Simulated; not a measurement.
Consider Pb in the fcc (Cu type) structure (space group Fm-3m, No. 225; a = 5.034 Å). Axes: x, y, z lie along the cube axes.

Method: PBE/PAW, no spin-orbit coupling.

Strains are applied to the cell and any free atomic positions relax; under biaxial strain the out-of-plane vector relaxes too.

One change was made to it. Results:

The pressure (mean of the normal stresses, compression positive) goes from zero to 1.0 GPa; the energy grows by 2.5 meV/atom; the shortest interatomic distance drops by 0.039 Å, from 3.560 Å to 3.521 Å.

Task: Which of these changes matches the shifts?
A) biaxial strain −0.81 %, plane normal [110], relaxed out of plane
B) uniaxial strain ε_zz = −2.18 %
C) isotropic strain +1.26 %
D) isotropic strain −2.95 %

Result: B, uniaxial strain ε_zz = −2.18 %. For comparison, the energy relative to the base in the other runs: isotropic strain +1.26 % gives +5.4 meV/atom; isotropic strain −2.95 % gives +36 meV/atom; biaxial strain −0.81 %, plane normal [110], relaxed out of plane gives +0.7 meV/atom.

Without a gap, meshes like the base's 16×16×16 leave anisotropic stresses uncertain by several tenths of a GPa, and small strain energies with them. Stability against distortions was not tested.
